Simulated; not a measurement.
Starting geometry of a relaxation of a model of amorphous Ti$_{20}$O$_{41}$Ba, as a machine-learned potential (CHGNet) left it. It is a model cell: composition and starting density were chosen by hand, and all elements were melted together.

```yaml
crystal:
  lattice:
    - [9.19359, 0.00000, 0.00000]
    - [0.00000, 9.19359, 0.00000]
    - [0.00000, 0.00000, 9.19359]
  atoms:
    - { symbol: Ti, position: [0.11335, 0.70564, 0.84361] }
    - { symbol: Ti, position: [0.72735, 0.61374, 0.79435] }
    - { symbol: Ti, position: [0.91561, 0.29371, 0.72008] }
    - { symbol: Ti, position: [0.85801, 0.69894, 0.12428] }
    - { symbol: Ti, position: [0.89942, 0.91480, 0.64453] }
    - { symbol: Ti, position: [0.97333, 0.61601, 0.49831] }
    - { symbol: Ti, position: [0.01976, 0.21938, 0.41660] }
    - { symbol: Ti, position: [0.59320, 0.74431, 0.52284] }
    - { symbol: Ti, position: [0.34165, 0.62774, 0.36319] }
    - { symbol: Ti, position: [0.21270, 0.92169, 0.43222] }
    - { symbol: Ti, position: [0.32474, 0.29018, 0.12129] }
    - { symbol: Ti, position: [0.25518, 0.40556, 0.61035] }
    - { symbol: Ti, position: [0.52879, 0.27616, 0.87138] }
    - { symbol: Ti, position: [0.31835, 0.89374, 0.07808] }
    - { symbol: Ti, position: [0.99667, 0.06544, 0.11876] }
    - { symbol: Ti, position: [0.59071, 0.39285, 0.58023] }
    - { symbol: Ti, position: [0.58859, 0.91884, 0.88215] }
    - { symbol: Ti, position: [0.93748, 0.36963, 0.05167] }
    - { symbol: Ti, position: [0.59537, 0.46685, 0.23188] }
    - { symbol: Ti, position: [0.22510, 0.06861, 0.78177] }
    - { symbol: O, position: [0.59203, 0.47090, 0.81450] }
    - { symbol: O, position: [0.56892, 0.64958, 0.31838] }
    - { symbol: O, position: [0.89559, 0.65458, 0.32581] }
    - { symbol: O, position: [0.58292, 0.75757, 0.72944] }
    - { symbol: O, position: [0.33478, 0.23896, 0.92257] }
    - { symbol: O, position: [0.27536, 0.74798, 0.94922] }
    - { symbol: O, position: [0.71148, 0.26296, 0.68180] }
    - { symbol: O, position: [0.12590, 0.36063, 0.10325] }
    - { symbol: O, position: [0.93588, 0.11013, 0.56616] }
    - { symbol: O, position: [0.41829, 0.52438, 0.53818] }
    - { symbol: O, position: [0.72332, 0.72173, 0.96594] }
    - { symbol: O, position: [0.05890, 0.82296, 0.49938] }
    - { symbol: O, position: [0.78065, 0.48895, 0.13628] }
    - { symbol: O, position: [0.01179, 0.64920, 0.01692] }
    - { symbol: O, position: [0.16552, 0.57184, 0.44947] }
    - { symbol: O, position: [0.61667, 0.33722, 0.38258] }
    - { symbol: O, position: [0.25088, 0.04100, 0.58294] }
    - { symbol: O, position: [0.51904, 0.88641, 0.07347] }
    - { symbol: O, position: [0.18053, 0.55190, 0.73956] }
    - { symbol: O, position: [0.53049, 0.34808, 0.07301] }
    - { symbol: O, position: [0.91571, 0.69511, 0.69659] }
    - { symbol: O, position: [0.77874, 0.94916, 0.78473] }
    - { symbol: O, position: [0.08421, 0.90772, 0.77415] }
    - { symbol: O, position: [0.37180, 0.47470, 0.23533] }
    - { symbol: O, position: [0.88529, 0.44336, 0.85250] }
    - { symbol: O, position: [0.40145, 0.97701, 0.82411] }
    - { symbol: O, position: [0.26289, 0.79630, 0.24623] }
    - { symbol: O, position: [0.62332, 0.11724, 0.93283] }
    - { symbol: O, position: [0.09651, 0.05154, 0.31250] }
    - { symbol: O, position: [0.94843, 0.40031, 0.54675] }
    - { symbol: O, position: [0.19631, 0.29788, 0.44767] }
    - { symbol: O, position: [0.87809, 0.90926, 0.14169] }
    - { symbol: O, position: [0.40137, 0.81135, 0.47606] }
    - { symbol: O, position: [0.92300, 0.18981, 0.96357] }
    - { symbol: O, position: [0.70587, 0.56813, 0.57109] }
    - { symbol: O, position: [0.42528, 0.29329, 0.66903] }
    - { symbol: O, position: [0.16316, 0.02098, 0.01422] }
    - { symbol: O, position: [0.90465, 0.22902, 0.23943] }
    - { symbol: O, position: [0.36517, 0.11892, 0.20236] }
    - { symbol: O, position: [0.73526, 0.87765, 0.49584] }
    - { symbol: O, position: [0.12407, 0.25381, 0.73586] }
    - { symbol: Ba, position: [0.64205, 0.05862, 0.27120] }
```

These are PBE, scalar-relativistic without spin-orbit coupling (plane waves to 420 eV, PAW) values and carry that method's errors. Sampling: the zone centre alone; Fermi-Dirac width 0.02 eV; no spin polarisation. The cell may change its shape at fixed volume.

Cut-offs for bonds: Ti-Ti 3.12 Å, Ti-O 2.64 Å, Ti-Ba 3.93 Å, O-O 1.58 Å, O-Ba 3.37 Å, Ba-Ba 4.73 Å. Two cations that share two anions don't count as bonded, nor two that share one unless they lie closer than Ti-Ti 3.04 Å, Ti-Ba 3.82 Å, Ba-Ba 4.60 Å.

What does the relaxation do?

The energy falls by 13 meV/atom in 17 steps, and the largest force component goes from 0.46 to 0.021 eV/Å. The calculation finished and met its thresholds. Stress components of up to 0.3 GPa stay. Mean coordination at one set of cut-offs (metal atoms count anions alone where O, N, F or Cl are present): Ti 5.60 to 5.50, O 2.90 to 2.88, Ba 7.00 to 8.00.

Which 6 atoms move most, and how (Å, apart from the cell's own change and a common shift)?


```csv
atom,dx,dy,dz
O59,0.02,0.26,0.34
Ti14,-0.01,-0.27,-0.30
O40,0.22,-0.16,0.18
O26,-0.07,-0.29,-0.13
O25,0.06,0.21,0.17
Ti20,-0.15,-0.20,-0.09
```
